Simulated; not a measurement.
# By hand: reaction energy from HC (P2₁/c) to free benzene, per C6H6 molecule

We look at the reaction energy from HC (P2₁/c) to free benzene, per C6H6 molecule. The crystal isn't solid benzene: its carbon atoms are joined by alternating short and long bonds. So bonds are remade on the way, and this is no sublimation energy. A negative value means that free benzene lies lower. Reaction: 6 HC (P2₁/c) → C6H6 (gas).

HC (P2₁/c), 48 atoms in the cell; this is a structure built by hand that this text hasn't matched to a measured one. Conventional cell: a = 11.655 Å, b = 5.376 Å, c = 7.758 Å, α = 90.00°, β = 92.47°, γ = 90.00°.

An isolated benzene molecule, C6H6 (singlet), in a box of 15 × 16 × 12 Å.

Method: PAW, neutral cells at 0 K with nuclei at rest, on structures from PBE+D3(BJ). The program runs with its default PAW set. Other levels take these structures. The lattices are those relaxed with PBE+D3(BJ), so at other levels the solids can be strained, which adds to the spread. Larger cells are relaxed from a start prepared with the learned potential CHGNet, on a coarser mesh till forces fall under 0.03 eV/Å, which some starts already meet.

Total energies of the cells in eV, at zero smearing width. They compare only within one column; the weights balance every element.

```
cell        atoms  weight   PBE+D3(BJ)       PBEsol
----------  -----  ------  -----------  -----------
HC (P2₁/c)     48      −1  -6402.23806  -6290.08024
C6H6 (gas)     12      +4  -1601.54044  -1573.92349
```

PBE+D3(BJ): − (-6402.23806) + 4 × (-1601.54044) = -3.924 eV; dividing by 4 gives -0.98 eV.

PBEsol: − (-6290.08024) + 4 × (-1573.92349) = -5.614 eV; dividing by 4 gives -1.40 eV.

What follows from the PBE+D3(BJ) value: Per mole of the reaction as written, -0.981 eV × 96.485 = -94.7 kJ.
